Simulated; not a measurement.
## (Zn,Cd,Mg)Se alloys, zinc blende start, 16-atom cells

Cells and atoms relaxed. Order is of the mixed sites (0 random, negative unlike neighbours favoured); cells of high symmetry are ordered arrangements. Sheared cells and those that changed their type are left out. Enthalpies are against end members in the zinc blende type. The zinc blende type need not be the stable form of CdSe and MgSe, so that mixing against the stable forms can cost more.

Level of theory: PBE (plane waves to 420 eV, PAW). Spin–orbit coupling is left out; PBE gaps are too small against experiment.

```
site fractions                    space group  order in the first shell  volume (Å³/atom)  mixing enthalpy (meV a site of the first mixed sublattice)  PBE gap (eV)
--------------------------------  -----------  ------------------------  ----------------  ----------------------------------------------------------  ------------
(1) Zn 0.125, Cd 0.250, Mg 0.625         Imm2                     -0.18             27.18                                                          20          1.62
(2) Zn 0.125, Cd 0.375, Mg 0.500           Cm                     -0.12             27.52                                                          22          1.37
(3) Zn 0.125, Cd 0.375, Mg 0.500          R3m                     -0.05             27.51                                                          17          1.31
(4) Zn 0.125, Cd 0.375, Mg 0.500        I-4m2                     -0.26             27.50                                                          20          1.46
(5) Zn 0.125, Cd 0.375, Mg 0.500           C2                     -0.19             27.50                                                          16          1.39
(6) Zn 0.250, Cd 0.375, Mg 0.375           Cm                     -0.14             27.09                                                          34             ?
(7) Zn 0.375, Cd 0.500, Mg 0.125           Cm                     -0.12             26.98                                                          38          0.82
(8) Zn 0.375, Cd 0.500, Mg 0.125           Cm                     -0.12             26.98                                                          38          0.82
```

Some entries are withheld; supply them.


- (6) Zn 0.250, Cd 0.375, Mg 0.375, PBE gap (eV): 1.21
